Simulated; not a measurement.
A structure of Pt-slab on MoSe2 (a run towards one local minimum of the spacing) (MoSe2 trigonal-prismatic (1H); layers strained to one cell) off equilibrium:

```yaml
crystal:
  lattice:
    - [5.68508, 0.00000, 0.00000]
    - [-2.84254, 4.92342, 0.00000]
    - [0.00000, 0.00000, 31.04700]
  atoms:
    - { symbol: Se, position: [0.33333, 0.00000, 0.28988] }
    - { symbol: Se, position: [0.66667, 0.66667, 0.28988] }
    - { symbol: Se, position: [0.00000, 0.33333, 0.28988] }
    - { symbol: Mo, position: [0.33333, 0.33333, 0.34367] }
    - { symbol: Mo, position: [0.66667, 0.00000, 0.34367] }
    - { symbol: Mo, position: [0.00000, 0.66667, 0.34367] }
    - { symbol: Se, position: [0.33333, 0.00000, 0.39746] }
    - { symbol: Se, position: [0.66667, 0.66667, 0.39746] }
    - { symbol: Se, position: [0.00000, 0.33333, 0.39746] }
    - { symbol: Pt, position: [0.33333, 0.16667, 0.49087] }
    - { symbol: Pt, position: [0.33333, 0.66667, 0.49087] }
    - { symbol: Pt, position: [0.83333, 0.16667, 0.49087] }
    - { symbol: Pt, position: [0.83333, 0.66667, 0.49087] }
    - { symbol: Pt, position: [0.50000, 0.50000, 0.56395] }
    - { symbol: Pt, position: [0.50000, 0.00000, 0.56395] }
    - { symbol: Pt, position: [0.00000, 0.50000, 0.56395] }
    - { symbol: Pt, position: [0.00000, 0.00000, 0.56395] }
    - { symbol: Pt, position: [0.66667, 0.33333, 0.63703] }
    - { symbol: Pt, position: [0.66667, 0.83333, 0.63703] }
    - { symbol: Pt, position: [0.16667, 0.33333, 0.63703] }
    - { symbol: Pt, position: [0.16667, 0.83333, 0.63703] }
    - { symbol: Pt, position: [0.33333, 0.16667, 0.71012] }
    - { symbol: Pt, position: [0.33333, 0.66667, 0.71012] }
    - { symbol: Pt, position: [0.83333, 0.16667, 0.71012] }
    - { symbol: Pt, position: [0.83333, 0.66667, 0.71012] }
```

All values below come from PBE+D3(BJ) (plane waves to 420 eV, PAW). Scalar-relativistic, without spin–orbit coupling; the runs are not spin-polarised. Its k-point mesh 9×9×1, Fermi–Dirac width 0.05 eV. A dipole correction is on.

What forces act on the atoms (eV/Å, in the order given)?


| atom | Fx | Fy | Fz |
|---|---|---|---|
| Se1 | -0.002 | 0.005 | -0.073 |
| Se2 | 0.006 | -0.001 | -0.073 |
| Se3 | -0.004 | -0.005 | -0.073 |
| Mo4 | 0.012 | -0.021 | 0.068 |
| Mo5 | 0.012 | 0.021 | 0.068 |
| Mo6 | -0.024 | 0.000 | 0.068 |
| Se7 | -0.050 | 0.093 | 0.443 |
| Se8 | 0.106 | -0.004 | 0.443 |
| Se9 | -0.056 | -0.090 | 0.443 |
| Pt10 | 0.078 | -0.102 | -0.209 |
| Pt11 | 0.000 | 0.000 | 0.029 |
| Pt12 | 0.050 | 0.118 | -0.209 |
| Pt13 | -0.127 | -0.016 | -0.209 |
| Pt14 | -0.021 | -0.052 | 0.349 |
| Pt15 | 0.055 | 0.008 | 0.349 |
| Pt16 | -0.035 | 0.044 | 0.349 |
| Pt17 | 0.000 | 0.000 | 0.398 |
| Pt18 | 0.000 | 0.000 | -0.354 |
| Pt19 | 0.012 | -0.017 | -0.363 |
| Pt20 | -0.020 | -0.002 | -0.363 |
| Pt21 | 0.009 | 0.019 | -0.363 |
| Pt22 | -0.004 | -0.004 | -0.177 |
| Pt23 | 0.000 | 0.000 | -0.187 |
| Pt24 | 0.005 | -0.001 | -0.177 |
| Pt25 | -0.001 | 0.005 | -0.177 |
